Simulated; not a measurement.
Start of a relaxation of (Ga,Tl)As alloy cell Ga3TlAs4 (zinc blende start), prepared with a machine-learned potential:

```yaml
crystal:
  lattice:
    - [0.00000, 5.92264, 5.92264]
    - [5.92387, -0.00134, 5.92398]
    - [5.92387, 5.92398, -0.00134]
  atoms:
    - { symbol: Ga, position: [0.99955, 0.00045, 0.00045] }
    - { symbol: Ga, position: [0.99947, 0.99983, 0.49983] }
    - { symbol: Ga, position: [0.99947, 0.49983, 0.99983] }
    - { symbol: Ga, position: [0.99955, 0.50045, 0.50045] }
    - { symbol: Tl, position: [0.49850, 0.00150, 0.00150] }
    - { symbol: Ga, position: [0.50087, 0.99983, 0.49983] }
    - { symbol: Ga, position: [0.50087, 0.49983, 0.99983] }
    - { symbol: Tl, position: [0.49850, 0.50150, 0.50150] }
    - { symbol: As, position: [0.10262, 0.13221, 0.13221] }
    - { symbol: As, position: [0.12471, 0.12529, 0.62529] }
    - { symbol: As, position: [0.12471, 0.62529, 0.12529] }
    - { symbol: As, position: [0.10262, 0.63222, 0.63222] }
    - { symbol: As, position: [0.63295, 0.13221, 0.13221] }
    - { symbol: As, position: [0.64133, 0.10867, 0.60867] }
    - { symbol: As, position: [0.64133, 0.60867, 0.10867] }
    - { symbol: As, position: [0.63295, 0.63222, 0.63222] }
```

Calculation: PBE (plane waves to 420 eV, PAW). Scalar-relativistic, without spin–orbit coupling. Its k-point mesh 4×4×4, Fermi–Dirac width 0.01 eV.

Held fixed: nothing of the cell; free forces relaxed under 0.03 eV/Å.

**Question.** What does it relax into, and how much energy is released?

**Answer.** The energy falls by 0.039 eV, and the end has space group Amm2, which the start had and the run cannot lower.

```yaml
crystal:
  lattice:
    - [0.00000, 5.89862, 5.89862]
    - [5.91616, 0.00782, 5.89080]
    - [5.91616, 5.89080, 0.00782]
  atoms:
    - { symbol: Ga, position: [0.00002, 0.99998, 0.99998] }
    - { symbol: Ga, position: [0.00015, 0.99984, 0.49984] }
    - { symbol: Ga, position: [0.00015, 0.49984, 0.99984] }
    - { symbol: Ga, position: [0.00002, 0.49998, 0.49998] }
    - { symbol: Tl, position: [0.49844, 0.00156, 0.00156] }
    - { symbol: Ga, position: [0.50017, 0.99984, 0.49984] }
    - { symbol: Ga, position: [0.50017, 0.49984, 0.99984] }
    - { symbol: Tl, position: [0.49844, 0.50156, 0.50156] }
    - { symbol: As, position: [0.10602, 0.13122, 0.13122] }
    - { symbol: As, position: [0.12522, 0.12478, 0.62478] }
    - { symbol: As, position: [0.12522, 0.62478, 0.12478] }
    - { symbol: As, position: [0.10602, 0.63122, 0.63122] }
    - { symbol: As, position: [0.63154, 0.13122, 0.13122] }
    - { symbol: As, position: [0.63844, 0.11156, 0.61156] }
    - { symbol: As, position: [0.63844, 0.61156, 0.11156] }
    - { symbol: As, position: [0.63154, 0.63122, 0.63122] }
```
